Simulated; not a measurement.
Consider HgS in the zinc blende structure (space group F-43m, No. 216; a = 5.9916 Å). Axes: x, y, z lie along the cube axes.

Computed with PBE (PAW, scalar-relativistic without spin-orbit coupling).

Base values:

- Pressure: 0.0 GPa

Now apply this change: tensor shear ε_xy = +1.71 % (engineering shear γ = 0.0342); the atoms relax in the strained cell.

Question: Predict the new valley order.

Answer: The valley order (the lowest conduction-band minima on the path, energy above the VBM, named in the base's zone) comes out as Γ 0.02 eV; L along [1-1-1] 1.43 eV.

Question: What happens to the pressure?

Answer: The pressure (mean of the normal stresses, compression positive) stays 0.0 GPa.

Question: Estimate the effect on the energy relative to the base.

Answer: The energy increases by 2.4 meV/atom.

Question: Estimate the effect on the largest internal atomic displacement.

Answer: The largest internal atomic displacement is 0.025 Å.

With Hg present, leaving out spin-orbit coupling can change the band edges. No phonon test of stability was made. All final runs are without spin polarisation.
